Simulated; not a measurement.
# MgO: response to strain

Consider MgO in the rock salt structure (space group Fm-3m, No. 225).

```yaml
crystal:
  lattice:
    - [0.00000, 2.12722, 2.12722]
    - [2.12722, 0.00000, 2.12722]
    - [2.12722, 2.12722, 0.00000]
  atoms:
    - { symbol: O, position: [0.00000, 0.00000, 0.00000] }
    - { symbol: Mg, position: [0.50000, 0.50000, 0.50000] }
```

Cartesian axes are those of the cell as printed.

Strains are applied to the cell and any free atomic positions relax; under biaxial strain the out-of-plane vector relaxes too.

Method: PBE, PAW, cutoff 420 eV, no spin-orbit coupling, earlier PAW set.

Notes on the quantities. energy relative to the base: free energy F; pressure: mean of the normal stresses, compression positive.

```tsv
case	volume per atom	band gap	energy relative to the base	pressure	electron mass
base	9.63 Å³	4.46 eV	0 meV/atom	0.00 GPa	0.34 mₑ (at Γ)
biaxial strain −1.33 %, plane normal [001], relaxed out of plane	9.46 Å³	4.59 eV	+3.3 meV/atom	2.86 GPa	–
biaxial strain +1.16 %, plane normal [110], relaxed out of plane	9.81 Å³	4.23 eV	+2.8 meV/atom	-2.66 GPa	0.33 mₑ (at Γ)
isotropic strain −3.52 %	8.64 Å³	5.54 eV	+56 meV/atom	19.99 GPa	0.38 mₑ (at Γ)
tensor shear ε_xz = +1.38 %	9.62 Å³	4.35 eV	+3.2 meV/atom	0.04 GPa	0.34 mₑ (at Γ)
```

A biaxial case was relaxed in a doubled cell and then solved in the primitive one. Effective masses come from finite differences of ±0.01 Å⁻¹. Whether these cells are dynamically stable was not tested.
